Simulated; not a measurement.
The reference is TaC in the rock salt structure (space group Fm-3m, No. 225; a = 4.4623 Å).

All numbers come from Kohn–Sham DFT with the r2SCAN functional, run with PAW and 500 eV plane waves, without spin-orbit coupling.

Base values:

| Item | Value |
|---|---|
| Pressure | 0.0 GPa |

It is then changed as follows: the cell is scaled by 1.0057 in all directions, atoms relaxed at fixed cell.

Task: How does this affect the energy relative to the base and pressure?

Result: The energy increases by 3.4 meV/atom; the pressure goes from zero to -5.6 GPa.

The cells carry an imposed strain or load. Stability against distortions was not tested. All final runs are without spin polarisation. An odd electron count without spin: TaC.
